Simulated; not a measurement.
## Zn₃InGaO₆ (R3m, No. 160, 11 atoms in the cell; start mp-1215740)

Level of theory: dielectric-dependent PBEsol hybrid (plane waves, PAW).

Run with plane-wave cutoff 460 eV, 8×8×8 k mesh, Fermi–Dirac smearing 0.01 eV, exact-exchange fraction 0.212 as found, scalar-relativistic PAW data made under PBE.

Cell (relaxed with PBEsol):

GaInZn₃O₆ has the trigonal space group R3m, hexagonal axes (No. 160), Pearson symbol hR11. Conventional cell: a = b = 3.289 Å, c = 41.371 Å, α = β = 90.00°, γ = 120.00°. Zn1 on 3a sees 4 O at 1.959–1.991 Å (tetrahedral). Zn2 on 3a has 4 O at 1.950–1.994 Å (tetrahedral). Zn3 on 3a is surrounded by 4 O at 1.970–1.990 Å (tetrahedral). In on 3a has 6 O at 2.185–2.189 Å (octahedral). Ga on 3a is coordinated by 5 O at 1.899–1.977 Å (trigonal bipyramidal). O1 on 3a is coordinated by 4 Zn at 1.970–1.991 Å (tetrahedral). O2 on 3a is surrounded by 1 Ga at 1.967 Å and 3 Zn at 1.994 Å (tetrahedral). O3 on 3a sees 1 Ga at 1.977 Å and 3 Zn at 1.990 Å (tetrahedral). 3 further independent sites are not listed. (Neighbours: up to the widest gap in distance over summed covalent radii, below 1.35, at either atom; cation-cation and far metal-metal contacts left out.)
(The calculation used a cell of 11 atoms; values per cell refer to that cell.)

- band gap = 3.00 eV (on the SCF k mesh)

Note: cell and atoms aren't relaxed at this level (largest force component 0.23 eV/Å, pressure -3.8 GPa).

Spin–orbit coupling is not included.

Computed values are for the static lattice.

A start named mp-… is a Materials Project structure, which need not be a measured phase.
